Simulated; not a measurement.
## A computed series for CsPbBr3: pressure series

Start from CsPbBr₃ in the cubic perovskite structure (space group Pm-3m, No. 221; a = 6.003 Å).

Cell and atoms are relaxed at each pressure.

Method: DFT with PBE, PAW potentials and a 420 eV plane-wave cutoff, scalar-relativistic without spin-orbit coupling.

Notes on the quantities. enthalpy: H = E + PV relative to the base's energy.

```json
[
 {"change": "base", "enthalpy": "–", "shortest interatomic distance": "3.001 Å"},
 {"change": "pressure −2 GPa", "enthalpy": "-0.58 eV/atom", "shortest interatomic distance": "3.162 Å"},
 {"change": "pressure −1 GPa", "enthalpy": "-0.28 eV/atom", "shortest interatomic distance": "3.064 Å"},
 {"change": "pressure 1.8 GPa", "enthalpy": "+0.47 eV/atom", "shortest interatomic distance": "2.922 Å"},
 {"change": "pressure 4.2 GPa", "enthalpy": "+1.04 eV/atom", "shortest interatomic distance": "2.849 Å"},
 {"change": "pressure 9 GPa", "enthalpy": "+2.09 eV/atom", "shortest interatomic distance": "2.750 Å"},
 {"change": "pressure 18 GPa", "enthalpy": "+3.83 eV/atom", "shortest interatomic distance": "2.634 Å"},
 {"change": "pressure 30 GPa", "enthalpy": "+5.90 eV/atom", "shortest interatomic distance": "2.537 Å"},
 {"change": "pressure 45 GPa", "enthalpy": "+8.22 eV/atom", "shortest interatomic distance": "2.454 Å"},
 {"change": "pressure 60 GPa", "enthalpy": "+10.35 eV/atom", "shortest interatomic distance": "2.392 Å"}
]
```

The mesh was chosen for an insulator and is coarse for the gapless case. Load acts through the strain it causes; cell and atoms are relaxed under it. No phonon test of stability was made. No other phases were tried under pressure. All final runs are without spin polarisation. Many cubic perovskites are stable only at high temperature; tilts and polar distortions were not tested. This is not the structure that CsPbBr3 has at room temperature and ambient pressure.
